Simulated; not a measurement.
Base system: SiO$_{2}$ in the rutile structure (space group P4_2/mnm, No. 136; a = 4.1549 Å, c = 2.6615 Å). Axes: x, y, z lie along a, b, c of the conventional cell.

Level of theory: LDA (PAW, no SOC).

Before the change:

```
Property                              Result
---------------------  ---------------------
Valence-band top at Γ  0.00, -0.91, -0.91 eV
Band gap                             5.81 eV
```

Now apply this change: uniaxial strain ε_zz = +1.20 %, all other strain components held at zero, atoms relaxed at fixed cell.

Problem. Estimate the effect on the valence-band top at Γ, stress, band gap and energy relative to the base.

Solution. The valence-band top at Γ (three highest levels, from the VBM) becomes 0.00, -0.89, -0.89 eV (base: 0.00, -0.91, -0.91 eV); the stress (xx, yy, zz, yz, xz, xy; compression positive) is (-2.31, -2.31, -8.60, 0.00, 0.00, 0.00) GPa; the band gap drops by 0.26 eV to 5.55 eV; the energy rises by 2.5 meV/atom.

Stability against distortions was not tested.
